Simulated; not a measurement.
## Step by step: formation energy of BAs (zinc blende, F-43m) from the elements

We look at the formation energy of BAs (zinc blende, F-43m) from the elements. Reaction: B (R-3m) + As (R-3m) → BAs (zinc blende). A negative value means that the right-hand side lies lower. The value is per atom of the solid.

BAs (zinc blende, F-43m), 2 atoms in the cell. Conventional cell: a = b = c = 4.7644 Å, α = β = γ = 90.00°.

Method: PAW, neutral cells at 0 K with nuclei at rest, on structures from PBE+D3(BJ). The program runs with its default PAW set. Other levels take these structures. The lattices are those relaxed with PBE+D3(BJ), so at other levels the solids can be strained, which adds to the spread.

Total energies of the cells in eV, at zero smearing width. They compare only within one column; the weights balance every element.

```tsv
cell	atoms	weight	PBE+D3(BJ)	PBEsol
BAs (zinc blende)	2	+12	-5012.76129	-4965.76770
B (R-3m)	12	−1	-1873.46252	-1832.01293
As (R-3m)	2	−6	-9713.10870	-9626.04733
```

PBE+D3(BJ): 12 × (-5012.76129) − (-1873.46252) − 6 × (-9713.10870) = -1.021 eV; dividing by 24 atoms gives -0.04 eV/atom.

PBEsol: 12 × (-4965.76770) − (-1832.01293) − 6 × (-9626.04733) = -0.915 eV; dividing by 24 atoms gives -0.04 eV/atom.

What follows from the PBE+D3(BJ) value: A formula unit of BAs has 2 atoms, so it forms with -0.0425 × 2 = -0.085 eV, or -8.2 kJ/mol at 96.485 kJ/mol per eV.
